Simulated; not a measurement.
Take TiTe₂ in the CdI2 type structure (space group P-3m1, No. 164; a = 3.784 Å, c = 6.602 Å; layered, stacked along the Cartesian z axis) as the base.

Level of theory: r2SCAN+rVV10 (PAW; 500 eV plane waves; scalar-relativistic without spin-orbit coupling).

Before the change:

The shortest interatomic distance is 2.765 Å.

Perturbation: Se takes the place of Te on all its sites; the structure is relaxed again.

Task: Estimate the effect on the shortest interatomic distance.

Result: The shortest interatomic distance decreases by 0.216 Å (2.765 Å → 2.549 Å).

Stability against distortions was not tested. The final runs are not spin-polarised.
